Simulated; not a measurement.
Br on the (100) surface of germanium (p(2x2) alternately buckled dimers; a constructed slab, bottom: dihydride, held), one in a cell of 66 Å², started at the site 'top Ge #2'

Method: r2SCAN, at the PBE geometry and the start's symmetry (plane waves to 500 eV, PAW).

Set-up: 41 atoms, 11.3 Å thick at the start with caps and adatoms under the adsorbate (thin: gaps and levels are the slab's own); mesh 3x3x1; 0.01 eV smearing; dipole correction on; single point; on the structure that PBE left under its start's symmetry; spin-polarised, ending with about 0.1 μB a cell, a value that depends on the mesh; orders that need a larger cell were not tried, no spin-orbit, no U, no dispersion correction. The slab shows no gap over 0.04 eV on its mesh. The program's check for a lower electronic state was not made. At the end it is bonded to Ge. In PBE it is, or lies within 0.03 eV of, the lowest of the starts that converged; the order may differ at this level.

The adsorption energy against ½ Br2(g) at the same level comes out as -1.58 eV and the work function of the top face is 5.77 eV. The change of the step from the bottom to the top vacuum level, against the clean slab is 0.91 eV. The height of the binding atom over the mean of the host atoms within 0.3 Å of the top one comes out as 1.631 Å and the nearest host atoms of the binding atom is Ge at 2.39 Å, Ge at 3.98 Å, Ge at 3.98 Å. The caution is the clean host was not checked against rearrangement in a larger or rattled cell, the note is in the relaxation the adsorbate left its starting site by 1.2 Å and the cost comes out as very roughly 50 core-minutes.

A negative adsorption energy means that the adsorbate is more stable on the surface than in its reference.
